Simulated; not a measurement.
Start from CdI2 in the CdI2 type structure (space group P-3m1, No. 164; a = 4.153 Å, c = 6.551 Å; layered, stacked along the Cartesian z axis). Axes: x lies along a and z along c of the hexagonal cell.

Level of theory: PBEsol-D3(BJ) (plane waves to 420 eV, PAW, no SOC).

It is then changed as follows: the cell is compressed by 3.00 % along z with no lateral relaxation, atoms relaxed at fixed cell.

Q: Predict the stress tensor and what it implies for the stiffness.

A: Stress of the strained cell less that of the base (GPa, compression positive):
```
   0.55    0.00    0.00
   0.00    0.55    0.00
   0.00    0.00    1.21
```

Then −Δσ_ii/ε with ε = -0.0300 gives secant stiffness values (nonlinear terms included at this strain): C33 ≈ 40 GPa, C13 ≈ 18 GPa and C23 ≈ 18 GPa.

Stability against distortions was not tested.

The program is an electronic-structure code.
